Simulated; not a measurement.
The parent structure is HgSe in the zinc blende structure (space group F-43m, No. 216).

```xyz
2
Lattice="0.0000 3.0917 3.0917 3.0917 0.0000 3.0917 3.0917 3.0917 0.0000" Properties=species:S:1:pos:R:3 pbc="T T T"
Se     1.5459     1.5459     1.5459
Hg     0.0000     0.0000     0.0000
```

Cartesian axes are those of the cell as printed.

The values are results of r2SCAN (PAW, no spin-orbit coupling), not measurements.

Strains are applied to the cell and any free atomic positions relax; under biaxial strain the out-of-plane vector relaxes too; under stress the whole cell relaxes.

One change was made to it. Results:

The shortest interatomic distance grows by 0.68 pm, from 267.8 pm to 268.4 pm; the energy increases by 3.8 meV/atom; the band gap is still zero.

Question: Which change produced these results?
A. biaxial strain +1.77 %, plane normal [001], relaxed out of plane
B. uniaxial stress, 3 GPa tension along z
C. uniaxial stress, 1 GPa tension along x

Answer: C, uniaxial stress, 1 GPa tension along x. For comparison, the energy relative to the base in the other runs: biaxial strain +1.77 %, plane normal [001], relaxed out of plane gives +2.0 meV/atom; uniaxial stress, 3 GPa tension along z gives +26 meV/atom.

A case with no gap was solved on a k-mesh chosen for an insulator, which is coarse for it. Spin-orbit coupling, missing from the scalar runs, can matter with Hg. Beyond what the load breaks, stability against distortions was not tested. All final runs are without spin polarisation. Gaps under 0.05 eV, about the width of the smearing, are given as zero. A zero or small gap of HgSe can be the functional's error rather than a property of the material.
